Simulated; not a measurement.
**A computed series for Eu: alloy series**

Consider Eu in the bcc (W type) structure (space group Im-3m, No. 229; a = 4.4472 Å; ferromagnetic).

The other end (x = 1) is Zn in the bcc (W type) structure (space group Im-3m, No. 229; a model cell, its experimental status unchecked): 14.41 Å³/atom, gap zero; this end may not be an ambient phase.

Zn replaces a fraction x of Eu; each row is one arrangement (x, atoms in the cell, starting space group or random), fully relaxed.

The values are results of r2SCAN, PAW, 500 eV (spin-orbit coupling left out), not measurements.

```csv
change,largest site moment,shortest interatomic distance
base,7.32 μB,385.1 pm
"x(Zn) = 0.25, 4 atoms, Fm-3m",7.24 μB,342.1 pm
"x(Zn) = 0.5, 4 atoms, P4/nmm",6.94 μB,288.7 pm
"x(Zn) = 0.667, 3 atoms, P-3m1",6.85 μB,257.7 pm
```

Other magnetic orders, which the real material may have, were not ruled out. The state of the 4f shell was not checked for lower solutions. Each cell is one ordered arrangement of few atoms, which overstates ordering effects compared with a random alloy. No phonon test of stability was made. Under x(Zn) = 0.667, 3 atoms, P-3m1 the cell changed shape so far that it is another structure. This is not the structure that Zn has at room temperature and ambient pressure.
